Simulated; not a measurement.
```xyz
5
Lattice="3.7840 0.0000 0.0000 0.0000 3.7840 0.0000 0.0000 0.0000 3.7840" Properties=species:S:1:pos:R:3 pbc="T T T"
La     1.8920     1.8920     1.8920
Al     0.0000     0.0000     0.0000
O      0.0000     1.8920     0.0000
O      1.8920     0.0000     0.0000
O      0.0000     0.0000     1.8920
```

Computed with PBEsol with spin-orbit coupling, rigid bands (plane waves, PAW). Condition of this run: hydrostatic pressure -2 GPa (the target of the relaxation). Geometry: cell and atoms relaxed with PBEsol, then loaded as said.

Q: Predict the electron conductivity mass (n e² τ/σ) at 300 K, by direction if it differs.

A: 0.57 mₑ.

Q: Predict the hole conductivity mass (n e² τ/σ) at 300 K, by direction if it differs.

A: 1.57 mₑ.

Q: And the band gap?

A: 3.42 eV at this level; semilocal functionals usually fall short of the measured gap.

Rigid bands, one relaxation time for all states, no polarons.

LaAlO3 under load (space group Pm-3m): a high-temperature phase held by its symmetry.
